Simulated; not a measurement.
The parent structure is ScCuO$_{2}$ (space group P6_3/mmc, No. 194; a = 3.2029 Å, c = 11.2843 Å). Axes: x lies along a and z along c of the hexagonal cell.

The values are results of PBEsol (PAW; 420 eV plane waves; no spin-orbit coupling), not measurements.

Strains are applied to the cell and any free atomic positions relax.

One change was made to it. Results:

The energy rises by 2.0 meV/atom; the band gap drops by 0.064 eV, from 2.33 eV to 2.26 eV; the electron mass comes out as 0.99 mₑ along x, 1.0 mₑ along y, 0.97 mₑ along z (at M); the smallest direct gap falls by 0.02 eV (2.33 eV → 2.31 eV).

### Question
Which change produced these results?
A. uniaxial strain ε_xx = −1.50 %
B. uniaxial strain ε_xx = −2.25 %
C. uniaxial strain ε_xx = −3.00 %
D. uniaxial strain ε_xx = −0.75 %

### Answer
A, uniaxial strain ε_xx = −1.50 %. For comparison, the energy relative to the base in the other runs: uniaxial strain ε_xx = −2.25 % gives +4.5 meV/atom; uniaxial strain ε_xx = −3.00 % gives +8.1 meV/atom; uniaxial strain ε_xx = −0.75 % gives +0.5 meV/atom.

Masses are band curvatures over ±0.01 Å⁻¹ around the edge. Stability against distortions was not tested. No Hubbard U is applied. All final runs are without spin polarisation.
